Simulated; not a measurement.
**The (100) surface of alpha tin, from a spin-polarised start, 1 pair of surface atoms bonded, no caps (bottom of the slab: built like the top, H on every dangling bond, free)**

Computed with PBE (plane waves to 420 eV, PAW).

Set-up: 18 atoms, 13.6 Å thick at the start with caps and adatoms (thin: gaps and levels are the slab's own); mesh 3x6x1; 0.025 eV smearing; dipole correction on; 4 atoms held, the rest relaxed from a hand-built start (surface pairs on both faces already drawn together, the top one tilted, the other tin atoms at bulk sites), so the energy released counts from there and includes both faces; start symmetry kept, larger cells not searched; spin-polarised from one start with parallel moments (other orders not tried), no spin-orbit, no U. The starting moment vanished. It is one candidate, not shown to be the stable structure of the face.

```yaml
energy_released_by_relaxation: 0.74 eV
magnetic_moment_of_the_cell: 0.00 μB
cost: around 80 core-minutes (rough)
```
